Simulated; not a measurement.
# A computed series for CoGe: pressure series

Take CoGe (space group C2/m, No. 12; a = 11.516 Å, b = 3.714 Å, c = 4.864 Å, α = γ = 90.00°, β = 99.58°; non-magnetic; a cell from a computed database, its experimental status unchecked) as the base.

Cell and atoms are relaxed at each pressure.

Method: PBEsol/PAW, without spin-orbit coupling.

```csv
pressure (GPa),volume per atom (Å³/atom)
0,12.822
0.3,12.799
0.7,12.769
1.5,?
3,12.600
5,12.462
7.5,12.300
```

**Question.** Fit the third-order Birch–Murnaghan form P(V) = (3B₀/2)[(V₀/V)^(7/3) − (V₀/V)^(5/3)]·[1 + (3/4)(B₀′ − 4)((V₀/V)^(2/3) − 1)] (squares taken in P) to the rows shown and predict the withheld row.

**Answer.** Least squares on the printed values gives V₀ = 12.822 Å³/atom, B₀ = 165 GPa, B₀′ = 4.1; this predicts 12.709 Å³/atom, and the run gives 12.709 Å³/atom, in agreement.

Load acts through the strain it causes; cell and atoms are relaxed under it. Stability against distortions was not tested. No other phases were tried under pressure. Seeded moments were not kept for the base. All final runs are without spin polarisation.
